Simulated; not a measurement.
Consider a (001) superlattice of 6 double layers of AlAs and 6 of CdS (both in the zinc blende type), in-plane lattice that of AlAs; at each interface one plane holds the two anions half and half, in a 2x1 pattern; the cell holds S12As12Al12Cd12 (CdS held in this type, which need not be the stable form).

The numbers are results of PBE (plane waves to 420 eV, PAW), not measurements. No spin–orbit coupling; PBE gaps are too small against experiment. Its k-point mesh 3×6×1, Fermi–Dirac width 0.01 eV.

Task: Predict its period and gap.

Result: 
| Item | Value |
|---|---|
| period | 35.81 Å |
| in-plane lattice vector | 8.102 Å |
| strain of bulk CdS held on this lattice, in plane and along the normal | -3.31 %, then +4.55 % |
| PBE gap of the superlattice over the mesh and listed points off it | under 0.05 eV |
| slope of the mean potential energy in AlAs | -0.5 MV/cm × e |
| slope of the mean potential energy in CdS | +0.5 MV/cm × e |
